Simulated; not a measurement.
## BP (Imm2): band-edge transport data

Given:

```yaml
crystal:
  lattice:
    - [0.01240, 2.27204, 2.25447]
    - [2.27204, 0.01240, 2.25447]
    - [2.28444, 2.28444, 0.00000]
  atoms:
    - { symbol: B, position: [0.00049, 0.00049, 0.99951] }
    - { symbol: P, position: [0.24951, 0.24951, 0.25049] }
```

The numbers are results of PBE with spin-orbit coupling, rigid bands (plane waves, PAW), not measurements. Condition of this run: uniaxial stress along [110] of -4 GPa (compression positive) (the target of the relaxation). How the cell was made: cell and atoms relaxed with PBEsol, then loaded as said.

The band gap is 1.10 eV and the electron conductivity mass (300 K, dilute) is 0.24 (x), 0.24 (y), 1.45 (z) mₑ. The hole conductivity mass (300 K, dilute) comes out as 0.40 (x), 0.40 (y), 0.44 (z) mₑ and the effective density of states N_c (300 K) is 1.5e19 cm⁻³. The effective density of states N_v (300 K) comes out as 1.1e19 cm⁻³, the density-of-states mass, electrons is 0.71 mₑ and the density-of-states mass, holes is 0.59 mₑ. The Seebeck coefficient, n-type 1e19 cm⁻³, 300 K is -278 μV/K. The best n-type power factor at 300 K for τ = 10 fs (best axis; densities from 1e16 to 1e21 cm⁻³ tried, whether or not they can be reached) is 18.8 μW/(cm·K²) at 3e20 cm⁻³, the Seebeck coefficient, p-type 1e19 cm⁻³, 300 K comes out as 293 μV/K and the best p-type power factor at 300 K for τ = 10 fs (best axis; densities from 1e16 to 1e21 cm⁻³ tried, whether or not they can be reached) is 13.1 μW/(cm·K²) at 3e20 cm⁻³.

Rigid bands; masses and Seebeck coefficients take one relaxation time τ for all states and one kind of carrier; polarons and phonon drag are left out. Geometry: cell and atoms relaxed with PBEsol.
